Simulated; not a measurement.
```
CELL_PARAMETERS angstrom
     -0.10010     8.19799     8.24137
      8.07934     0.02184     8.11919
      8.08551     8.08257     0.01586
ATOMIC_POSITIONS crystal
  Ge 0.99551 0.00833 0.00410
  Si 0.99671 0.99462 0.34042
  Ge 0.00109 0.98699 0.66692
  C  0.00192 0.34486 0.99826
  Si 0.00151 0.33576 0.32163
  Ge 0.99758 0.34314 0.66994
  Si 0.00143 0.65930 0.99261
  Ge 0.99531 0.66986 0.35274
  C  0.07122 0.63796 0.65168
  Si 0.32900 0.00709 0.99840
  Si 0.33603 0.99462 0.33727
  Ge 0.33479 0.99731 0.66596
  Si 0.32376 0.33940 0.99239
  Si 0.34742 0.34198 0.34852
  Si 0.34929 0.34890 0.63297
  Ge 0.33114 0.67153 0.99571
  Ge 0.34327 0.63966 0.34703
  C  0.34401 0.65839 0.65842
  Ge 0.66430 0.99997 0.00036
  Ge 0.66520 0.99966 0.33585
  Ge 0.66664 0.96815 0.67934
  Ge 0.67100 0.33214 0.00412
  Si 0.63686 0.34039 0.34305
  Ge 0.65924 0.33332 0.66980
  Si 0.66740 0.68323 0.96334
  Ge 0.66284 0.67078 0.33353
  Si 0.66089 0.68506 0.68170
  Ge 0.07324 0.11763 0.07736
  Ge 0.08637 0.08476 0.41073
  Ge 0.08020 0.08333 0.74879
  Si 0.07305 0.40803 0.07118
  Ge 0.09492 0.41393 0.41060
  Ge 0.08281 0.43451 0.75757
  Ge 0.07728 0.74711 0.09002
  Si 0.08776 0.72727 0.45794
  Ge 0.11800 0.72119 0.73022
  Si 0.41394 0.08522 0.08264
  Si 0.41538 0.09162 0.41346
  Si 0.41553 0.09223 0.74591
  Ge 0.41277 0.41364 0.09262
  C  0.42039 0.41068 0.41875
  Si 0.40688 0.44824 0.73102
  Si 0.42008 0.75000 0.08296
  Si 0.40971 0.73380 0.44859
  Ge 0.41231 0.73440 0.73529
  Si 0.74931 0.08137 0.08366
  Si 0.74608 0.08393 0.42249
  Si 0.74814 0.07256 0.74975
  Ge 0.77298 0.42157 0.07265
  Ge 0.74781 0.41285 0.41317
  Ge 0.74453 0.42880 0.74824
  Si 0.75137 0.74815 0.06825
  Si 0.74703 0.74697 0.43037
  C  0.68679 0.76382 0.76969
```

The mixing enthalpy is taken against the end members in the diamond type, relaxed in the same cell and mesh.

All values below come from PBE (plane waves to 420 eV, PAW). Spin–orbit coupling is left out; PBE gaps are too small against experiment. Its k-point mesh 2×2×2 shifted by 0.5, 0.5, 0.5, Fermi–Dirac width 0.01 eV.

### Question
Give the composition and order of this alloy cell, and its volume, bond lengths, mixing enthalpy and gap.

### Answer
A 54-atom cell of (Si,Ge,C) started in the diamond structure, site fractions Si 0.444, Ge 0.463, C 0.093, short-range order -0.01 among the nearest mixed sites of the first mixed sublattice (0 is random, a negative value favours unlike neighbours), space group P1 at the end. One pair of neighbouring carbon atoms moved apart in the relaxation and is no longer bonded, which leaves both threefold coordinated: the mixing enthalpy and gap below are those of a cell with this broken bond, not of an intact diamond network.
The volume per atom is 20.01 Å³, the Ge–Si bonds (within 1.22 times the sum of covalent radii) is 2.419 Å on average, from 2.343 to 2.585 (45) and the Ge–Ge bonds (within 1.22 times the sum of covalent radii) is 2.434 Å on average, from 2.391 to 2.506 (23). The Si–Si bonds (within 1.22 times the sum of covalent radii) comes out as 2.394 Å on average, from 2.321 to 2.521 (21) and the C–Ge bonds (within 1.22 times the sum of covalent radii) is 2.095 Å on average, from 1.967 to 2.255 (9). The mixing enthalpy per site of the mixed sublattice is 204 meV, the departure of the mean lattice parameter from Vegard's line is under 0.15 %, inside the noise of the relaxations and the PBE gap over the mesh and listed points off it is closed or nearly so.
